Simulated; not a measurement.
The parent structure is KTaO₃ in the cubic perovskite structure (space group Pm-3m, No. 221; a = 3.985 Å). Axes: x, y, z lie along the cube axes.

Calculations: DFT with PBEsol, PAW potentials and a 420 eV plane-wave cutoff, no SOC.

Base values:

- Band gap: 2.14 eV
- Smallest direct gap: 2.75 eV

The change: uniaxial strain ε_zz = +1.20 %, all other strain components held at zero; the atoms stay on their centrosymmetric sites, where symmetry makes the forces zero, so polar off-centring is not included.

### Question
What does the calculation give for the band gap, stress and smallest direct gap after the change?

### Answer
The band gap falls by 0.04 eV, from 2.14 eV to 2.10 eV; the stress (xx, yy, zz, yz, xz, xy; compression positive) is (-0.91, -0.91, -5.10, 0.00, 0.00, 0.00) GPa; the smallest direct gap drops by 0.03 eV (2.75 eV → 2.72 eV).

With Ta present, leaving out spin-orbit coupling can change the band edges. Whether these cells are dynamically stable was not tested.
